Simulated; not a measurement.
We look at the formation energy of the neutral Sn_i + 2 V_Ge in Ge (diamond, Fd-3m). Reaction: Sn (white tin) + 52 Ge (diamond) → cell A.

Cell A: a supercell of 54 sites of Ge (diamond, Fd-3m) with two adjacent empty Ge sites, each with 3 Ge neighbours left; Sn off the lattice sites (6 Ge at 2.99–3.00 Å); the closest two of these centres are 1.2 Å apart, the farthest 2.5 Å; spin state with PBE: run without spin, k-point mesh 2×2×2.
```xyz
53
Lattice="12.2216 0.0000 0.0000 6.1108 10.5842 0.0000 6.1108 3.5281 9.9789" Properties=species:S:1:pos:R:3 pbc="T T T"
Ge    12.2238     0.0022     0.0032
Ge     2.0410     1.1774     0.8343
Ge    14.2910     1.1950     3.3243
Ge     4.1036     2.3676     4.1634
Ge     4.0830     2.3560     6.6613
Ge     6.1239     3.5340     7.4900
Ge    14.2919     3.5303     0.0195
Ge     4.1036     4.7133     0.8463
Ge    16.3561     4.7219     3.3402
Ge     6.2615     5.8817     4.1602
Ge    18.3323     5.8901     6.6558
Ge     8.1461     7.0472     7.4917
Ge    10.1941    10.5924     9.9809
Ge     6.1234     8.2384     0.8381
Ge     6.1116     8.2379     3.3377
Ge     8.1475     9.4116     4.1488
Ge     8.1400     9.3999     6.6481
Ge    10.1758    10.5821     7.4837
Ge    10.2043     3.5545     9.9983
Ge     6.1345     1.1954     0.8464
Ge    12.2679    11.8000     3.3405
Ge     8.2240     2.4799     4.1606
Ge     8.1588     2.3460     6.6565
Ge    10.1795     3.5287     7.4916
Ge     6.1577     3.5540     0.0356
Ge     8.2250     4.7491     0.9530
Sn     9.1585     5.2878     3.7398
Ge    10.1122     5.8365     6.5304
Ge    12.1789     7.0309     7.4515
Ge    14.2694    10.5859     9.9742
Ge    10.1798     8.2390     0.8314
Ge    10.1130     8.1008     3.3276
Ge    12.1804     9.3667     4.1467
Ge    12.2024     9.3896     6.6407
Ge    14.2431    10.5591     7.4683
Ge    14.2712    10.5864     0.0024
Ge    10.1957     1.1854     0.8377
Ge    16.3010    11.7583     3.3370
Ge    12.2244     2.3490     4.1502
Ge    18.3247    12.9303     6.6492
Ge    14.2544     3.5208     7.4840
Ge    16.3016     7.0666     9.9734
Ge    12.2258     4.6948     0.8327
Ge    12.0733     4.7069     3.3290
Ge    14.2043     5.8625     4.1469
Ge    14.2334     5.8720     6.6409
Ge    16.2670     7.0546     7.4675
Ge    12.2142     7.0502    -0.0028
Ge    14.2549     8.2288     0.8257
Ge    14.2350     8.2168     3.3238
Ge    16.2675     9.3921     4.1629
Ge    16.2950     9.4077     6.6529
Ge    18.3339    10.5826     7.4842
```

Reference: Sn (white tin, I4₁/amd), 2 atoms in the cell, k-point mesh 22×22×22 on the run's own vectors. Conventional cell: a = 5.9457 Å, b = 5.9457 Å, c = 3.2170 Å, α = 90.00°, β = 90.00°, γ = 90.00°.

Reference: Ge (diamond, Fd-3m), 54 atoms in the cell, the relaxed perfect crystal repeated, atoms not moved again, k-point mesh 2×2×2 on the run's own vectors.

All numbers come from an electronic-structure code, plane waves with PAW, the program's default PAW set, cutoff 420 eV, 500 eV for r2SCAN. The structures are at rest with PBE, within the held lattices; other levels are single points on them. Neutral cells; Fermi-Dirac smearing of at most 0.10 eV in the solids, energies taken to zero width. The lattices are those relaxed with PBE, so at other levels the solids can be strained, which adds to the spread. Larger cells are relaxed from a start prepared with the learned potential CHGNet till forces fall under 0.03 eV/Å, which some starts already meet. A dispersion term (D3(BJ), or D4 for r2SCAN) was computed beside these levels and is taken off wherever the name lacks it. The PAW files were made for PBE and serve at the other functionals too. Space groups of crystals are read within 0.01 Å. No zero-point or thermal terms. The structures are the rest points that the relaxations reached, not proven lowest. The runs are scalar-relativistic, without spin-orbit coupling. Values are for these cell sizes and k-point meshes, and weren't converged with either. The cell is small for its defects, so this is an ordered compound on the host's lattice rather than an isolated defect. Cell A has symmetry R3m within 0.02 Å and got no random move, so less symmetric positions, which may lie lower, weren't tried. Nor was a spin-polarised state such as a triplet, which may also lie lower for this neutral split vacancy.

Predict the value from PBE.

1.43 eV, for Sn (white tin) + 52 Ge (diamond) → cell A.

How does the value move with the functional?


```csv
Functional,value (eV),less PBE
r2SCAN,1.97,0.54
```

The levels shown span 0.54 eV, from PBE (1.43) to r2SCAN (1.97).
